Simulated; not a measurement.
Start of a relaxation of (GaAs)9/(ZnSe)7 zinc blende (110) superlattice on Ge (the substrate's cell is 0.3 % off cubic on its mesh, so the two in-plane strains differ):

```yaml
crystal:
  lattice:
    - [4.07765, 0.00000, 0.00000]
    - [0.00000, 5.75065, 0.00000]
    - [0.00000, 0.00000, 32.48277]
  atoms:
    - { symbol: Ga, position: [0.00000, 0.00000, 0.00000] }
    - { symbol: As, position: [0.50000, 0.25000, 0.00000] }
    - { symbol: Ga, position: [0.50000, 0.50000, 0.06258] }
    - { symbol: As, position: [0.00000, 0.75000, 0.06258] }
    - { symbol: Ga, position: [0.00000, 0.00000, 0.12516] }
    - { symbol: As, position: [0.50000, 0.25000, 0.12516] }
    - { symbol: Ga, position: [0.50000, 0.50000, 0.18774] }
    - { symbol: As, position: [0.00000, 0.75000, 0.18774] }
    - { symbol: Ga, position: [0.00000, 0.00000, 0.25032] }
    - { symbol: As, position: [0.50000, 0.25000, 0.25032] }
    - { symbol: Ga, position: [0.50000, 0.50000, 0.31291] }
    - { symbol: As, position: [0.00000, 0.75000, 0.31291] }
    - { symbol: Ga, position: [0.00000, 0.00000, 0.37549] }
    - { symbol: As, position: [0.50000, 0.25000, 0.37549] }
    - { symbol: Ga, position: [0.50000, 0.50000, 0.43807] }
    - { symbol: As, position: [0.00000, 0.75000, 0.43807] }
    - { symbol: Ga, position: [0.00000, 0.00000, 0.50065] }
    - { symbol: As, position: [0.50000, 0.25000, 0.50065] }
    - { symbol: Zn, position: [0.50000, 0.50000, 0.56314] }
    - { symbol: Se, position: [0.00000, 0.75000, 0.56314] }
    - { symbol: Zn, position: [0.00000, 0.00000, 0.62553] }
    - { symbol: Se, position: [0.50000, 0.25000, 0.62553] }
    - { symbol: Zn, position: [0.50000, 0.50000, 0.68793] }
    - { symbol: Se, position: [0.00000, 0.75000, 0.68793] }
    - { symbol: Zn, position: [0.00000, 0.00000, 0.75032] }
    - { symbol: Se, position: [0.50000, 0.25000, 0.75032] }
    - { symbol: Zn, position: [0.50000, 0.50000, 0.81272] }
    - { symbol: Se, position: [0.00000, 0.75000, 0.81272] }
    - { symbol: Zn, position: [0.00000, 0.00000, 0.87512] }
    - { symbol: Se, position: [0.50000, 0.25000, 0.87512] }
    - { symbol: Zn, position: [0.50000, 0.50000, 0.93751] }
    - { symbol: Se, position: [0.00000, 0.75000, 0.93751] }
```

The numbers are results of PBE (plane waves to 420 eV, PAW), not measurements. Scalar-relativistic, without spin–orbit coupling. Its k-point mesh 8×6×1, Fermi–Dirac width 0.01 eV.

Held fixed: cell quantities a, b, angles; free forces relaxed under 0.02 eV/Å.

Task: What does it relax into, and how much energy is released?

Result: The energy falls by 0.080 eV, and the end has space group Pmm2, which the start had and the run cannot lower.

```yaml
crystal:
  lattice:
    - [4.07765, 0.00000, 0.00000]
    - [0.00000, 5.75065, 0.00000]
    - [0.00000, 0.00000, 32.43824]
  atoms:
    - { symbol: Ga, position: [0.00000, 0.00215, 0.00209] }
    - { symbol: As, position: [0.50000, 0.24623, 0.99934] }
    - { symbol: Ga, position: [0.50000, 0.48742, 0.06254] }
    - { symbol: As, position: [0.00000, 0.73729, 0.06256] }
    - { symbol: Ga, position: [0.00000, 0.98961, 0.12510] }
    - { symbol: As, position: [0.50000, 0.23908, 0.12532] }
    - { symbol: Ga, position: [0.50000, 0.48950, 0.18781] }
    - { symbol: As, position: [0.00000, 0.73892, 0.18771] }
    - { symbol: Ga, position: [0.00000, 0.98962, 0.25032] }
    - { symbol: As, position: [0.50000, 0.23898, 0.25032] }
    - { symbol: Ga, position: [0.50000, 0.48950, 0.31284] }
    - { symbol: As, position: [0.00000, 0.73892, 0.31294] }
    - { symbol: Ga, position: [0.00000, 0.98961, 0.37555] }
    - { symbol: As, position: [0.50000, 0.23908, 0.37533] }
    - { symbol: Ga, position: [0.50000, 0.48742, 0.43811] }
    - { symbol: As, position: [0.00000, 0.73729, 0.43808] }
    - { symbol: Ga, position: [0.00000, 0.00215, 0.49856] }
    - { symbol: As, position: [0.50000, 0.24623, 0.50131] }
    - { symbol: Zn, position: [0.50000, 0.50242, 0.56168] }
    - { symbol: Se, position: [0.00000, 0.75871, 0.56341] }
    - { symbol: Zn, position: [0.00000, 0.01577, 0.62569] }
    - { symbol: Se, position: [0.50000, 0.26349, 0.62587] }
    - { symbol: Zn, position: [0.50000, 0.51410, 0.68811] }
    - { symbol: Se, position: [0.00000, 0.76280, 0.68788] }
    - { symbol: Zn, position: [0.00000, 0.01385, 0.75032] }
    - { symbol: Se, position: [0.50000, 0.26258, 0.75032] }
    - { symbol: Zn, position: [0.50000, 0.51410, 0.81254] }
    - { symbol: Se, position: [0.00000, 0.76280, 0.81277] }
    - { symbol: Zn, position: [0.00000, 0.01577, 0.87496] }
    - { symbol: Se, position: [0.50000, 0.26349, 0.87478] }
    - { symbol: Zn, position: [0.50000, 0.50242, 0.93897] }
    - { symbol: Se, position: [0.00000, 0.75871, 0.93724] }
```
